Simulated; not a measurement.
Quick settings and what they miss: InBi (P4/nmm, 4 atoms in the cell)

Self-consistent single point.

```
CELL_PARAMETERS angstrom
      4.97205     0.00000     0.00000
      0.00000     4.97205     0.00000
      0.00000     0.00000     5.29604
ATOMIC_POSITIONS crystal
  In 0.00000 0.50000 0.50486
  In 0.50000 0.00000 0.49514
  Bi 0.50000 0.50000 0.00000
  Bi 0.00000 0.00000 0.00000
```

Method: LDA (PW92), harder PAW files (source: dft) made with PBE (plane waves).

Base settings: basis.ecutwfc = 710 eV; kpoints.mp_grid.grid = 9 9 8; hamiltonian.xc = lda; hamiltonian.pseudopotentials = {kind: paw, source: dft}; scf.occupations.method = methfessel_paxton; scf.occupations.width = 0.136 eV.

Tight run (finer mesh or higher cutoff; not a proven limit): basis.ecutwfc: 710 eV → 995 eV; kpoints.mp_grid.grid: 9 9 8 → 13 13 11; scf.convergence.dr2_threshold: default (1e-07 eV) → 1e-09 eV. It gave Fermi level (on the code's own zero) 10.28 eV; pressure -5.66 GPa; largest force (vector length) 0.006 eV/Å.

Quick runs, as changes from the base:
- A: the base itself
- B: basis.ecutwfc: 710 eV → 355 eV; kpoints.mp_grid.grid: 9 9 8 → 2 2 2; kpoints.mp_grid.shift: default → 0.5 0.5 0.5
- C: basis.ecutwfc: 710 eV → 570 eV; kpoints.mp_grid.grid: 9 9 8 → 6 6 6; scf.occupations.method: methfessel_paxton → gaussian; scf.occupations.width: 0.136 eV → 0.272 eV
- D: basis.ecutwfc: 710 eV → 425 eV; kpoints.mp_grid.grid: 9 9 8 → 1 1 1; hamiltonian.xc: lda → pbesol; scf.occupations.width: 0.136 eV → 0.5 eV [PBEsol]
- E: basis.ecutwfc: 710 eV → 355 eV; kpoints.mp_grid.grid: 9 9 8 → 8 8 8; scf.occupations.width: 0.136 eV → 0.272 eV; scf.convergence.dr2_threshold: default (1e-07 eV) → 0.0001 eV
- F: basis.ecutwfc: 710 eV → 355 eV; kpoints.mp_grid.grid: 9 9 8 → 4 4 4; kpoints.mp_grid.shift: default → 0.5 0.5 0.5; scf.convergence.dr2_threshold: default (1e-07 eV) → 0.0001 eV

Energies are extrapolated to zero smearing width, which holds to low order in the width alone.

Dashes: energy of D, another energy zero.

† marks runs with another functional, U, potentials or spin treatment: their distance from the tight run is not a convergence error alone.

The count of work is k-points × plane waves × bands × iterations; it is no time. 

Pressures in the table are the program's without its Pulay estimate, at a fixed set of plane waves; the tight run's value above holds the estimate.

The starting cell comes from a database of computed structures (which also holds hypothetical and non-ambient phases and stackings), without a prior relaxation at this level. Its lattice was rescaled by a random factor within 2.5 % of one. In the base run, with a pressure of about -6 GPa the cell is away from its equilibrium volume at this level.

```csv
run,energy less tight (meV/atom),pressure less tight (GPa),largest miss in a force vector (eV/Å),count of work / tight
A,1.5,0.02,0.001,0.22
B,3812.3,-100.82,0.002,0.0010
C,17.4,-0.73,0.002,0.085
D†,–,-16.06,0.101,0.0013
E,3815.7,-103.63,0.007,0.060
F,3810.8,-103.40,0.010,0.0035
```

Among the runs at the tight run's level, the energy misses run from 1.5 to 3815.7 meV/atom.

Keys are those of the program.
